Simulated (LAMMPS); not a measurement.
One boundary with several potentials: a symmetric tilt boundary about [11-2] in Ni (fcc), boundary plane (5-12) of one grain on (-152) of the other, Σ5.

Potentials compared:
- EAM-type CuNi.eam.alloy: classical force field (static), pair style eam/alloy, file CuNi.eam.alloy (LAMMPS); Onat and Durukanoglu, J Phys Cond Matt, 26, 035404 (2014)
- EAM-type NiAlH_jea.eam.alloy: classical force field (static), pair style eam/alloy, file NiAlH_jea.eam.alloy (LAMMPS); Moody and Baskes, Modell Sim Mater Sci Eng, 3, 289-307 (1995)
- EAM-type smf7: classical force field (static), pair style eam, the elements' _smf7.eam files (smf7) (LAMMPS); Foiles, Phys Rev B 32, 7685 (1985)
- EAM-type universal-3 set of Foiles, Baskes and Daw: classical force field (static), pair style eam, the elements' _u3.eam files (universal-3 set of Foiles, Baskes and Daw) (LAMMPS); Foiles et al, Phys Rev B, 33, 7983 (1986)

| potential | energy | excess volume | lattice constant |
|---|---|---|---|
| EAM-type CuNi.eam.alloy | 0.939 J/m² | 0.27 Å | 3.520 Å |
| EAM-type NiAlH_jea.eam.alloy | ? | 0.35 Å | 3.520 Å |
| EAM-type smf7 | 1.14 J/m² | 0.30 Å | 3.520 Å |
| EAM-type universal-3 set of Foiles, Baskes and Daw | 1.06 J/m² | ? | 3.520 Å |

Problem. Some entries are withheld; supply them.

Solution. 
- EAM-type universal-3 set of Foiles, Baskes and Daw, excess volume: 0.31 Å
- EAM-type NiAlH_jea.eam.alloy, energy: 0.904 J/m²
